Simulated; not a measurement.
Functionals compared on H on the 1x1 (100) surface of monoclinic ZrO2 (cut with top plane 2 O), one in a 1x1 cell, started at the site 'hollow O-O-O over O at depth 6.9 Å', in the program (plane waves, PAW). The structure was relaxed with PBE; the other rows are single points on it, each with its references at the same level. Cutoff 420 eV (500 eV for r2SCAN). The points keep PBE's geometry, so the relaxation of a polaron and the settling of charge on one site are left out.

Host crystal: monoclinic ZrO2, with a band gap (PBE, scalar-relativistic without spin-orbit coupling).

Slab: 25 atoms, 9.4 Å thick at the start under the adsorbate (thin: gaps and levels are the slab's own); k 4x4x1, smearing 0.01 eV, dipole-corrected; 12 atoms held, the rest relaxed; no symmetry held; spin-polarised, no spin-orbit, no U, no dispersion correction. The starting moment vanished. At the end it is bonded to O. In PBE it is, or lies within 0.03 eV of, the lowest of the starts that converged. These notes are the PBE run's. RPBE: The program's check for a lower electronic state was not made. r2SCAN: The program's check for a lower electronic state was not made. With an odd number of electrons and no moment, the slab with H is a metal at all three levels: the gap in the table is only the spacing of levels on the coarse k-mesh, not a band gap. Adsorption energies are against ½ H2(g). A negative adsorption energy means that the adsorbate is more stable on the surface than in its reference.

```
functional  adsorption energy (eV)  gap of the slab on its k-mesh (eV)  highest filled level below the top vacuum level (eV)  magnetic moment of the cell (μB)          rough cost of the single point
----------  ----------------------  ----------------------------------  ----------------------------------------------------  --------------------------------  --------------------------------------
PBE                           0.75                                0.17                                                  2.57                              0.00                                       –
RPBE                          0.93                                0.17                                                  2.41                              0.00   about 8 core-minutes (a rough figure)
r2SCAN                  (withheld)                                0.17                                            (withheld)                              0.00  about 16 core-minutes (a rough figure)
```

**Question.** Complete the blanks.

**Answer.** 
- r2SCAN, adsorption energy (eV): 0.87
- r2SCAN, highest filled level below the top vacuum level (eV): 2.45

The program is a code for electronic structure.
